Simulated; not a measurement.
The complex Os vacancy + O interstitial in hcp Os (the Os site; off centre in the vacancy) and its isolated parts, neutral cells.

Calculation: PBE, PAW (plane waves to 420 eV). Details: 48-site cell; 4×4×4 shifted k-points; not converged in cell size; the relaxation kept the symmetry of the starting site; flagged in the runs: for some of the defects a host that isn't quite at rest in this cell.

| defect | charge | E_f, elements as references (eV) |
|---|---|---|
| Os vacancy | 0 | 3.06 |
| O interstitial | 0 | 3.87 |

Task: Is the complex bound, and by how much?

Result: The complex has E_f = 2.12 eV: 3.06 + 3.87 − (2.12) = 4.81 eV, bound.
